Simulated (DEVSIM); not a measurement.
## Schottky contact on p-type CdTe

Device: Schottky contact on p-type CdTe, at 300 K.

| layer (left to right) | material | thickness (μm) | Na (cm⁻³) | τn (s) | τp (s) |
|---|---|---|---|---|---|
| 1 | CdTe | 0.340 | 2.4e15 | 6.5e-8 | 6.5e-8 |

Left contact: Schottky, work function 4.74 eV, emission velocity 2.5e6 cm/s. Right contact: ohmic. Voltage is applied to the left contact. Recombination: SRH at mid-gap, radiative, Auger. Mobility is constant in doping.

This is a model device: material constants are rounded textbook-type values typed into the input, and sizes, dopings and lifetimes were drawn at random. Values at 300 K.

```
parameter        CdTe
-------------  ------
gap (eV)          1.5
affinity (eV)    4.28
permittivity     10.2
Nc (cm⁻³)        8e17
Nv (cm⁻³)      1.8e19
μn (cm²/Vs)      1000
μp (cm²/Vs)        80
B (cm³/s)       1e-10
Cn (cm⁶/s)      1e-30
Cp (cm⁶/s)      1e-30
```

Model (solved in DEVSIM): 1D drift-diffusion, Boltzmann statistics, complete ionisation; no tunnelling, impact ionisation, image-force lowering or self-heating. Metal contacts follow the ideal Schottky-Mott rule: no Fermi-level pinning, no interface dipoles.

The potential step across the device at zero bias comes out as 0.809 V and the largest field in the device at zero bias is 31000 V/cm. The dark forward voltage at 1 A/cm² is 0.673 V and the dark forward voltage at 100 A/cm² comes out as 0.909 V.

Dark forward current:

(V (V), J (A/cm²)): (-0.05, -7.6e-11); (-0.15, -3.7e-9); (-0.25, -1.6e-7); (-0.35, -7.2e-6); (-0.45, -0.00031); (-0.55, -0.013); (-0.65, -0.47); (-0.75, -9.9); (-0.85, -57); (-0.95, -130); (-1.10, -270); (-1.20, -350); (-1.30, -440); (-1.40, -530); (-1.50, -630); (-1.60, -720); (-1.70, -810); (-1.80, -900); (-1.90, -990); (-2.00, -1100)

Dark reverse current:

```csv
V (V),J (A/cm²)
0.04,1.2e-11
0.10,1.8e-11
0.20,2.2e-11
0.30,2.5e-11
0.40,2.8e-11
0.60,3.2e-11
0.80,3.5e-11
1.00,3.8e-11
1.30,4.2e-11
1.60,4.4e-11
2.00,4.7e-11
```
